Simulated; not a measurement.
**Response to strain in CaSe**

The parent structure is CaSe in the rock salt structure (space group Fm-3m, No. 225; a = 5.9579 Å). Axes: x, y, z lie along the cube axes.

Strains are applied to the cell and any free atomic positions relax; under biaxial strain the out-of-plane vector relaxes too.

Method: PBE (plane waves to 420 eV, PAW, no spin-orbit coupling).

```csv
"biaxial strain, plane normal [111], relaxed out of plane (%)",out-of-plane strain (%)
-2.5,1.79
-2.08,1.49
-1.67,1.20
-1.25,0.90
-0.83,?
-0.42,0.30
0,0.00
```

Task: Fit ε⊥ = −νε + γε² (strains in %) to the rows shown and predict the withheld row.

Result: Least squares on the printed values gives ν = 0.72 (the biaxial Poisson response) and γ = -0.002 (largest residual 0.00 %); this predicts 0.60 %, and the run gives 0.60 %, in agreement.

No phonon test of stability was made.

The program is a code for electronic structure.
